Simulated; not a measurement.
The starting structures come from a database of crystals and need not be the phases stable at ambient conditions.

By PBEsol, the system below comes out a metal.

Open channels of Co (Fm-3m, fcc (Cu type), 1 atom a cell, 10.8 Å³ an atom, -9 GPa at this level) against energy

All values below come from PBEsol (plane waves, PAW).

Direction: normal of (001); mesh across the current 38×38; rigid bands, no spin-orbit coupling. The ferromagnetic order is imposed.

```json
[
 {"E − E_F (eV)": "-1.5", "G/A (10¹⁵ S/m²)": "2.2"},
 {"E − E_F (eV)": "-1.3", "G/A (10¹⁵ S/m²)": "2.2"},
 {"E − E_F (eV)": "-1.1", "G/A (10¹⁵ S/m²)": "2.2"},
 {"E − E_F (eV)": "-0.9", "G/A (10¹⁵ S/m²)": "2.4"},
 {"E − E_F (eV)": "-0.7", "G/A (10¹⁵ S/m²)": "1.9"},
 {"E − E_F (eV)": "-0.5", "G/A (10¹⁵ S/m²)": "1.4"},
 {"E − E_F (eV)": "-0.3", "G/A (10¹⁵ S/m²)": "1.4"},
 {"E − E_F (eV)": "-0.1", "G/A (10¹⁵ S/m²)": "1.6"},
 {"E − E_F (eV)": "0.1", "G/A (10¹⁵ S/m²)": "___"},
 {"E − E_F (eV)": "0.3", "G/A (10¹⁵ S/m²)": "1.6"},
 {"E − E_F (eV)": "0.5", "G/A (10¹⁵ S/m²)": "1.6"},
 {"E − E_F (eV)": "0.7", "G/A (10¹⁵ S/m²)": "1.8"},
 {"E − E_F (eV)": "0.9", "G/A (10¹⁵ S/m²)": "1.9"},
 {"E − E_F (eV)": "1.1", "G/A (10¹⁵ S/m²)": "2.1"},
 {"E − E_F (eV)": "1.3", "G/A (10¹⁵ S/m²)": "1.3"},
 {"E − E_F (eV)": "1.5", "G/A (10¹⁵ S/m²)": "1.1"}
]
```

Q: Complete the blanks.

A: 
- 0.1, G/A (10¹⁵ S/m²): 1.7
